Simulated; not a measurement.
Consider the energy change from cell B to cell A (Ti taken out). Reaction: cell B → cell A + Ti (hcp). The sign is products less reactants.

Cell A: a periodic cell of TiN (rock salt, Fm-3m) with two planar defects parallel to (311), composition Ti43N44, 29.9 Å² in cross-section and 29.8 Å long, its in-plane vectors held at the host's; metallic (partly filled levels) with PBE; spin state with PBE: run without spin, k-point mesh 7×2×1.
```xyz
87
Lattice="3.0031 0.0000 0.0000 0.0000 9.9601 -0.0473 0.0000 -0.1444 29.8274" Properties=species:S:1:pos:R:3 pbc="T T T"
Ti     0.0000     0.9651     0.7395
Ti     0.0000     6.2134     3.1907
Ti     0.0000     4.4665     7.0654
Ti     0.0000     2.7125    10.9154
Ti     0.0000     9.9287     9.6037
Ti     0.0000     8.0552    13.1780
N      1.5016     2.2203     1.2244
N      1.5016     7.6313     3.8103
N      1.5016     5.8466     7.6426
N      1.5016     4.0391    11.5270
N      1.5016     9.3204    13.8378
Ti     1.5016     5.9413     0.7141
Ti     1.5016     4.0391     4.4609
Ti     1.5016     2.2343     8.3575
Ti     1.5016     9.4595     7.0290
Ti     1.5016     7.6274    10.7592
N      0.0000     2.6544     3.8352
N      0.0000     0.8674     7.6922
N      0.0000     9.8685     2.4848
N      0.0000     8.1061     6.3654
N      0.0000     6.2784    10.2173
N      0.0000     4.2723    13.9919
Ti     1.5016     1.2306     3.2280
Ti     1.5016     8.4540     1.9824
Ti     1.5016     6.7385     5.7299
Ti     1.5016     4.9601     9.5801
Ti     1.5016     3.0404    13.9518
Ti     1.5016    10.4409    12.2076
N      0.0000     7.2015     1.1977
N      0.0000     5.3765     5.1277
N      0.0000     3.5874     8.9778
N      0.0000     1.7696    12.8331
N      0.0000     9.0131    11.4601
Ti     0.0000     3.4762     2.0072
Ti     0.0000     1.7694     5.7575
Ti     0.0000     9.0168     4.4365
Ti     0.0000     7.2016     8.2919
Ti     0.0000     5.2785    12.3529
N      1.5016     4.8874     2.5150
N      1.5016     3.1155     6.4033
N      1.5016     1.3398    10.2893
N      1.5016     0.3979     5.1568
N      1.5016     8.5761     8.9039
N      1.5016     6.6979    12.7271
Ti     0.0000     8.5239    17.9847
Ti     0.0000     0.3883    21.7556
Ti     0.0000     2.2106    25.5328
Ti     0.0000     4.9128    24.3238
Ti     0.0000     6.7426    27.9799
N      1.5016     2.4104    15.8647
N      1.5016     7.1250    18.5410
N      1.5016     8.9783    22.3610
N      1.5016     0.8475    26.2484
N      1.5016     5.5059    28.6707
Ti     1.5016     8.7637    15.6097
Ti     1.5016     0.8047    19.1698
Ti     1.5016     2.6371    23.0325
Ti     1.5016     5.3481    21.7281
Ti     1.5016     7.1874    25.5143
N      0.0000     2.1920    18.4855
N      3.0031     3.9877    22.3690
N      3.0031     4.9011    17.2349
N      3.0031     6.7092    21.1088
N      0.0000     8.5404    24.9236
N      0.0000     0.5269    28.6972
Ti     1.5016     3.6195    17.8287
Ti     1.5016     6.2080    16.7469
Ti     1.5016     8.0469    20.4362
Ti     1.5016    -0.0600    24.3474
Ti     1.5016     1.7634    28.0027
Ti     1.5016     4.4279    26.9344
N      0.0000     7.5108    15.9408
N      3.0031     9.4357    19.8365
N      0.0000     1.2790    23.6503
N      3.0031     3.1083    27.4899
N      0.0000     5.8255    26.2224
Ti     0.0000     1.3908    16.6609
Ti     3.0031     3.0714    20.4171
Ti     0.0000     5.7798    19.2072
Ti     3.0031     7.6134    23.0257
Ti     0.0000    -0.5521    26.9541
N      1.5016    -0.0874    17.2980
N      1.5016     1.7361    21.1027
N      1.5016     3.5624    24.9428
N      1.5016     4.4228    19.7976
N      1.5016     6.2531    23.6284
N      1.5016     8.0901    27.4656
```

Cell B: a periodic cell of TiN (rock salt, Fm-3m) with two planar defects parallel to (311), composition Ti44N44, 29.9 Å² in cross-section and 30.3 Å long, its in-plane vectors held at the host's; metallic (partly filled levels) with PBE; spin state with PBE: run without spin, k-point mesh 7×2×1.
```xyz
88
Lattice="3.0031 0.0000 0.0000 0.0000 9.9602 0.0000 0.0000 0.0000 30.2598" Properties=species:S:1:pos:R:3 pbc="T T T"
Ti     0.0000     0.9506     0.7538
Ti     0.0000     6.1933     3.2369
Ti     0.0000     4.4326     7.0803
Ti     0.0000     2.6240    10.8563
Ti     0.0000     9.8806     9.6494
Ti     0.0000     8.0622    13.3327
N      1.5016     2.2084     1.2385
N      1.5016     7.6067     3.8550
N      1.5016     5.8028     7.7025
N      1.5016     3.9918    11.5622
N      1.5016     9.3044    14.0104
Ti     1.5016     5.9307     0.7538
Ti     1.5016     4.0023     4.4879
Ti     1.5016     2.1878     8.3533
Ti     1.5016     9.4127     7.0803
Ti     1.5016     7.6041    10.8563
N      0.0000     2.6266     3.8550
N      0.0000     0.8227     7.7025
N      0.0000     9.8484     2.5453
N      0.0000     8.0650     6.4205
N      0.0000     6.2500    10.2757
N      0.0000     4.3243    14.0104
Ti     1.5016     1.2132     3.2369
Ti     1.5016     8.4387     2.0250
Ti     1.5016     6.7095     5.7790
Ti     1.5016     4.9005     9.6494
Ti     1.5016     3.0821    13.3327
Ti     1.5016    10.3660    12.2765
N      0.0000     7.1884     1.2385
N      0.0000     5.3437     5.1598
N      0.0000     3.5469     8.9747
N      0.0000     1.7342    12.8114
N      0.0000     8.9719    11.5622
Ti     0.0000     3.4586     2.0250
Ti     0.0000     1.7294     5.7790
Ti     0.0000     8.9824     4.4879
Ti     0.0000     7.1679     8.3533
Ti     0.0000     5.3859    12.2765
N      1.5016     4.8684     2.5453
N      1.5016     3.0849     6.4205
N      1.5016     1.2699    10.2757
N      1.5016     0.3636     5.1598
N      1.5016     8.5269     8.9747
N      1.5016     6.7143    12.8114
Ti     0.0000     4.0295    15.8837
Ti     0.0000     8.7470    18.3668
Ti     0.0000     0.5475    22.2102
Ti     0.0000     2.3560    25.9862
Ti     0.0000     5.0596    24.7793
Ti     0.0000     6.8781    28.4626
N      1.5016     2.7717    16.3684
N      1.5016     7.3335    18.9848
N      1.5016     9.1374    22.8324
N      1.5016     0.9883    26.6921
N      1.5016     5.6359    29.1403
Ti     1.5016     9.0096    15.8837
Ti     1.5016     0.9778    19.6178
Ti     1.5016     2.7923    23.4832
Ti     1.5016     5.5276    22.2102
Ti     1.5016     7.3361    25.9862
N      0.0000     2.3534    18.9848
N      3.0031     4.1574    22.8324
N      3.0031     5.0918    17.6752
N      3.0031     6.8752    21.5504
N      0.0000     8.6902    25.4056
N      0.0000     0.6558    29.1403
Ti     1.5016     3.7669    18.3668
Ti     1.5016     6.5016    17.1549
Ti     1.5016     8.2308    20.9089
Ti     1.5016     0.0796    24.7793
Ti     1.5016     1.8980    28.4626
Ti     1.5016     4.5742    27.4064
N      0.0000     7.7518    16.3684
N      3.0031     9.5966    20.2897
N      0.0000     1.4332    24.1046
N      3.0031     3.2459    27.9413
N      0.0000     5.9684    26.6921
Ti     0.0000     1.5215    17.1549
Ti     3.0031     3.2507    20.9089
Ti     0.0000     5.9578    19.6178
Ti     3.0031     7.7724    23.4832
Ti     0.0000    -0.4058    27.4064
N      1.5016     0.1117    17.6752
N      1.5016     1.8951    21.5504
N      1.5016     3.7102    25.4056
N      1.5016     4.6165    20.2897
N      1.5016     6.4133    24.1046
N      1.5016     8.2260    27.9413
```

Reference: Ti (hcp, P6₃/mmc), 2 atoms in the cell; spin state with PBE: run without spin, k-point mesh 24×24×14 on the run's own vectors. Conventional cell: a = b = 2.940 Å, c = 4.654 Å, α = β = 90.00°, γ = 120.00°.

Computed with an electronic-structure code (plane waves, PAW), the program's default PAW set, cutoff 420 eV, 500 eV for r2SCAN. The structures are at rest with PBE, within the held lattices; other levels are single points on them. Neutral cells; Fermi-Dirac smearing of at most 0.10 eV in the solids, energies taken to zero width. The lattices are those relaxed with PBE, so at other levels the solids can be strained, which adds to the spread. Larger cells are relaxed from a start prepared with the learned potential CHGNet, on a coarser mesh till forces fall under 0.03 eV/Å, which some starts already meet. A dispersion term (D3(BJ), or D4 for r2SCAN) was computed beside these levels and is taken off wherever the name lacks it. The PAW files were made for PBE and serve at the other functionals too. Space groups of crystals are read within 0.01 Å. Nuclei at rest; no vibrational terms. The structures are the rest points that the relaxations reached, not proven lowest. No correction for cell size. Cell A has symmetry Pm within 0.02 Å and got no random move, so less symmetric positions, which may lie lower, weren't tried. Cell B has symmetry Cmc2₁ within 0.02 Å and got no random move, so less symmetric positions, which may lie lower, weren't tried.

Q: Predict the value from PBE.

A: 2.78 eV, for cell B → cell A + Ti (hcp).

Q: How does the value move with the functional?

A: 
```csv
Level,value (eV),less PBE
r2SCAN,2.73,-0.05
```

The levels shown span only 0.05 eV, too little to tell them apart.

The program is a first-principles code.
